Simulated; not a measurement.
## A short convergence ladder for BaGaGeH (P3m1, 4 atoms in the cell)

```xyz
4
Lattice="4.3999 0.0000 0.0000 -2.2000 3.8105 0.0000 0.0000 0.0000 5.2959" Properties=species:S:1:pos:R:3 pbc="T T T"
Ba     0.0000     2.5403     0.0001
Ga     0.0000     0.0000     2.9156
Ge     2.2000     1.2701     2.3639
H      0.0000     0.0000     4.6762
```

Base method: LDA (PW92), default PAW files made with PBE (plane waves).

Base settings: basis.ecutwfc = 420 eV; kpoints.mp_grid.grid = 7 7 5; hamiltonian.xc = lda; hamiltonian.pseudopotentials = {kind: paw} (the program's default PAW files); scf.occupations.method = gaussian; scf.occupations.width = 0.136 eV.

Core times come from one kind of shared machine, to one figure; runs under 30 s give none.

**Zone-centre phonons against the cutoff**

In this ladder: scf.occupations.method = fixed; scf.occupations.width = default; phonons.method = dfpt; phonons.dielectric = true; phonons.rigid_motions = translations.

The mesh stays at the base's, so the ladder's end is converged at best in this setting alone.

Frequencies are those of the unrelaxed cell, without the LO-TO term of polar crystals.

Only quantities that move along the ladder and can be compared are tabulated.

ε∞ and Born charges come from denser meshes that the program picks itself.

| basis.ecutwfc | highest zone-centre frequency (cm⁻¹) | lowest optical frequency (cm⁻¹) | largest Born charge (mean of the diagonal) (e) | mean ε∞ | core time / last (rough) |
|---|---|---|---|---|---|
| 210 eV | 1078.9 | 53.0 | 2.322 | 25.868 | 1 |
| 250 eV | 1144.8 | 96.3 | 2.329 | 24.490 | 1 |
| 355 eV | 1063.3 | 87.9 | 2.352 | 24.410 | 0.9 |
| 420 eV | 1060.5 | 87.9 | 2.353 | 24.397 | 1 |

Coarsest basis.ecutwfc that holds the highest zone-centre frequency within 10 cm⁻¹ of the last step, with all finer ones: 355 eV; the step before is off by 84 cm⁻¹.

Coarsest basis.ecutwfc that holds the mean ε∞ within 0.2 of the last step, with all finer ones: 250 eV; the step before is off by 1.5.

Coarsest basis.ecutwfc that holds the largest Born charge (mean of the diagonal) within 0.01 e of the last step, with all finer ones: 355 eV; the step before is off by 0.024 e.

On the base run: the starting cell comes from a database of computed structures (which also holds hypothetical and non-ambient phases and stackings), without a prior relaxation at this level. Its lattice was rescaled by up to half a per cent. In the base run, with a pressure of about -5 GPa the cell is away from its equilibrium volume at this level.

Keys are those of the program.
